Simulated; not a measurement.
```yaml
crystal:
  lattice:
    - [3.59565, 0.00000, 0.00000]
    - [-1.79782, 3.11392, 0.00000]
    - [0.00000, 0.00000, 23.50162]
  atoms:
    - { symbol: Sn, position: [0.00000, 0.00000, 0.00005] }
    - { symbol: C, position: [0.00000, 0.00000, 0.09392] }
    - { symbol: Sn, position: [0.66667, 0.33333, 0.12503] }
    - { symbol: C, position: [0.66667, 0.33333, 0.21877] }
    - { symbol: Sn, position: [0.33333, 0.66667, 0.24999] }
    - { symbol: C, position: [0.33333, 0.66667, 0.34375] }
    - { symbol: Sn, position: [0.00000, 0.00000, 0.37498] }
    - { symbol: C, position: [0.00000, 0.00000, 0.46874] }
    - { symbol: Sn, position: [0.66667, 0.33333, 0.49997] }
    - { symbol: C, position: [0.66667, 0.33333, 0.59373] }
    - { symbol: Sn, position: [0.33333, 0.66667, 0.62496] }
    - { symbol: C, position: [0.33333, 0.66667, 0.71873] }
    - { symbol: Sn, position: [0.00000, 0.00000, 0.74994] }
    - { symbol: C, position: [0.00000, 0.00000, 0.84365] }
    - { symbol: Sn, position: [0.66667, 0.33333, 0.87498] }
    - { symbol: C, position: [0.66667, 0.33333, 0.96882] }
```

Level of theory: PBE (plane waves to 420 eV, PAW). No spin–orbit coupling. Its k-point mesh 9×9×2, Fermi–Dirac width 0.01 eV.

### Question
Which polytype is this, and how does it compare with the cubic form?

### Answer
SnC 8H (hcccccch), stacking ACBACBAC, hexagonality 25 %, space group P3m1 (a hypothetical crystal: bulk SnC is not a known compound, in this stacking or the cubic one); -0.6 meV/atom against 3C, layer spacing over a = 0.8170 (ideal 0.8165).
